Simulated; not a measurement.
**Bi2Te3, stacking variants**

Consider Bi2Te3 in the Bi2Te3 type structure (space group R-3m, No. 166).

```yaml
crystal:
  lattice:
    - [2.19356, 1.26645, 10.09527]
    - [-2.19356, 1.26645, 10.09527]
    - [0.00000, -2.53291, 10.09527]
  atoms:
    - { symbol: Bi, position: [0.40015, 0.40015, 0.40015] }
    - { symbol: Bi, position: [0.59985, 0.59985, 0.59985] }
    - { symbol: Te, position: [0.00000, 0.00000, 0.00000] }
    - { symbol: Te, position: [0.20935, 0.20935, 0.20935] }
    - { symbol: Te, position: [0.79065, 0.79065, 0.79065] }
```

Each stacking is fully relaxed; a/√3 is a third of the long diagonal of a hexagonal layer's cell, and shifts in brackets are in units of the in-plane vectors.

Levels (PAW): PBE-D3(BJ) (420 eV, no spin-orbit coupling); r2SCAN+rVV10 (500 eV, no spin-orbit coupling).

The base cell above is that of PBE-D3(BJ); each level relaxes its own structures. None of the stackings below is the base structure: all are hypothetical, and the R-3m one differs from the base in that Te sits directly atop Te between layers. The base itself has a band gap of 0.26 eV with PBE-D3(BJ) and 0.68 eV with r2SCAN+rVV10.

```tsv
case	band gap, PBE-D3(BJ)	band gap, r2SCAN+rVV10
one layer a cell, next layer not shifted, start P-3m1	0.49 eV	0.87 eV
one layer a cell, next layer shifted by a/√3 one way, start R-3m	0.68 eV	1.01 eV
two layers a cell, second shifted by a/√3 one way, start P-3m1	0.51 eV	[?]
two layers a cell, second turned by 180° and not shifted, start P6_3/mmc	0.67 eV	1.00 eV
two layers a cell, second turned by 180° and shifted by a/√3 one way, start P6_3mc	0.40 eV	[?]
```

Task: Some entries are withheld; estimate them.

Result: 
- two layers a cell, second shifted by a/√3 one way, start P-3m1, band gap, r2SCAN+rVV10: 0.84 eV
- two layers a cell, second turned by 180° and shifted by a/√3 one way, start P6_3mc, band gap, r2SCAN+rVV10: 0.78 eV

PBE-D3(BJ) lies below r2SCAN+rVV10 in every row, by 0.32 eV to 0.38 eV. Near ties aside, they put the cases in the same order.

With Bi and Te present, leaving out spin-orbit coupling can change the band edges. Whether these cells are dynamically stable was not tested.
